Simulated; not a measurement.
The parent structure is a 24-atom supercell of AlN in the wurtzite structure (space group P6_3mc, No. 186; a = 3.130 Å, c = 5.017 Å) at its relaxed geometry.

The values are results of PBE/PAW, scalar-relativistic without spin-orbit coupling, earlier PAW set, not measurements.

One neutral defect a cell, atoms relaxed at fixed cell.

One change was made to it. Results:

The largest displacement of a host atom from its site in the perfect cell amounts to 0.22 Å; the total moment of the cell amounts to 3.0 μB; the pressure goes from zero to 3.1 GPa.

### Question
Which of these changes matches the shifts?
A. Al vacancy
B. Sb on a N site
C. Ga on a Al site, symmetric start
D. N interstitial (started 1.84 Å from the nearest host atom)
E. H interstitial (started 1.84 Å from the nearest host atom)

### Answer
A, Al vacancy. For comparison, the pressure in the other runs: Ga on a Al site, symmetric start gives 1.7 GPa; H interstitial (started 1.84 Å from the nearest host atom) gives 1.7 GPa; Sb on a N site gives 19.1 GPa; N interstitial (started 1.84 Å from the nearest host atom) gives 6.7 GPa.

Other magnetic orders, which the real material may have, were not ruled out. The cell is small, so the values are those of an ordered compound at a high defect concentration; dilute-limit values will differ. Defects with a symmetric start kept the site's symmetry and may sit on a saddle; the others started slightly shaken. Seeded moments were not kept for Ga on a Al site and Sb on a N site.
